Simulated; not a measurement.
YN (Fm-3m): ε∞ = 9.570, static ε₀ = 77.02, effective LO energy 68.4 meV, electron mass 0.235 mₑ (band masses from HSE06 with spin-orbit coupling, rigid bands, cell and atoms relaxed with PBEsol; dielectric constants and zone-centre modes from the program with r2SCAN on its own relaxed cell).

Problem. Work out the Fröhlich coupling α = (1/ε∞ − 1/ε₀) √(m Ry/ħω_LO) and what it means for transport at 300 K.

Solution. 1/ε∞ − 1/ε₀ = 0.0915 and √(m × 13.606 eV/ħω) = 6.84, so α = 0.626; in weak coupling the polaron mass is about m(1 + α/6). By the iterated Boltzmann equation for weak coupling, the polar-phonon-limited mobility is 750 cm²/(V·s) at 300 K (3300 at 200 K, 340 at 400 K).

Model: isotropic Fröhlich coupling of one parabolic band to one effective longitudinal optical (LO) phonon, from the dielectric constants and phonon modes at the zone centre, chosen so that α equals the sum over the polar modes. Acoustic, nonpolar, intervalley and impurity scattering are left out, and they lower the mobility further; with several valleys or bands the averaged mass is a rough stand-in. Semilocal functionals tend to overestimate ε∞, which makes α low and the mobility high.
